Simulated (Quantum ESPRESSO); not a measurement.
**How far to go with the plane-wave cutoff: TiAl (P4mm, 2 atoms in the cell)**

```
TiAl
1.0
    2.84415     0.00000     0.00000
    0.00000     2.84415     0.00000
    0.00000     0.00000     4.09035
Ti Al
1 1
Direct
  0.00000   0.00000   0.01222
  0.50000   0.50000   0.50000
```

Method: PBE, PseudoDojo standard norm-conserving (PBE) pseudopotentials (plane waves; Quantum ESPRESSO).

Base settings: ecutwfc = 85 Ry; occupations = smearing; smearing = gauss; degauss = 0.0073499 Ry; potentials = {Ti: Ti.upf, Al: Al.upf}; K_POINTS = automatic 5 5 3 0 0 0; conv_thr = 1e-09 Ry; mixing_beta = 0.4.

The second cell is the first with its lattice scaled by 0.98.

The mesh stays at the base's, so the ladder's end is converged at best in this setting alone.

Only quantities that move along the ladder and can be compared are tabulated.

The count of work is k-points × plane waves × bands × iterations; it is no time. 

The starting cell has typed, rounded lattice constants, without a prior relaxation at this level. Its lattice was rescaled by up to half a per cent. One atom was moved a little off its site on purpose. Spin polarisation is off. Without a gap this mesh is coarse (it stands for a supercell whose shortest vector is 12 Å).

| ecutwfc | free energy less the last step's (meV/atom) | energy of the compressed cell less the first (meV/atom) | pressure (GPa) | largest difference of a force vector from the last step's (eV/Å) | count of work / last |
|---|---|---|---|---|---|
| 30 Ry | 4662.91 | -40.47 | -113.64 | 0.028 | 0.057 |
| 34 Ry | 2888.75 | -13.99 | -80.40 | 0.014 | 0.062 |
| 38 Ry | 1708.08 | 19.63 | -56.80 | 0.006 | 0.074 |
| 42 Ry | 996.29 | 1.58 | -39.77 | 0.003 | 0.077 |
| 47 Ry | 487.46 | 6.53 | -24.68 | 0.005 | 0.11 |
| 51 Ry | 260.40 | 9.97 | -16.27 | 0.000 | 0.12 |
| 59 Ry | 57.00 | 10.59 | -6.21 | 0.003 | 0.14 |
| 68 Ry | 8.18 | 10.25 | -2.60 | 0.000 | 0.19 |
| 76 Ry | 1.48 | 10.45 | -1.85 | 0.000 | 0.23 |
| 85 Ry | 0.86 | 10.46 | -1.75 | 0.000 | 0.27 |
| 94 Ry | 0.79 | 10.46 | -1.75 | 0.000 | 0.32 |
| 102 Ry | 0.71 | 10.45 | -1.75 | 0.000 | 0.35 |
| 115 Ry | 0.56 | 10.44 | -1.76 | 0.000 | 0.42 |
| 128 Ry | 0.47 | 10.43 | -1.75 | 0.000 | 0.50 |
| 149 Ry | 0.37 | 10.43 | -1.76 | 0.000 | 0.62 |
| 170 Ry | 0.13 | 10.41 | -1.76 | 0.000 | 0.76 |
| 204 Ry | 0.00 | 10.40 | -1.76 | 0.000 | 1.0 |

Coarsest ecutwfc that holds the free energy within 5 meV/atom of the last step, with all finer ones: 76 Ry, at 0.23 of the last step's count of work; the step before is off by 8.2 meV/atom.

Coarsest ecutwfc that holds the forces within 0.01 eV/Å of the last step, with all finer ones: 38 Ry, at 0.074 of the last step's count of work; the step before is off by 0.014 eV/Å.

Coarsest ecutwfc that holds the energy of the compressed cell less the first within 0.2 meV/atom of the last step, with all finer ones: 59 Ry, at 0.14 of the last step's count of work; the step before is off by 0.43 meV/atom.

The energy difference between the two cells stays within 1 meV/atom of the last step's from 51 Ry on, the total only from 85 Ry on: much of the error is common to both cells and cancels.

At the lowest cutoff the pressure lies 112 GPa under the last step's, the usual sign of Pulay stress in an incomplete plane-wave basis.
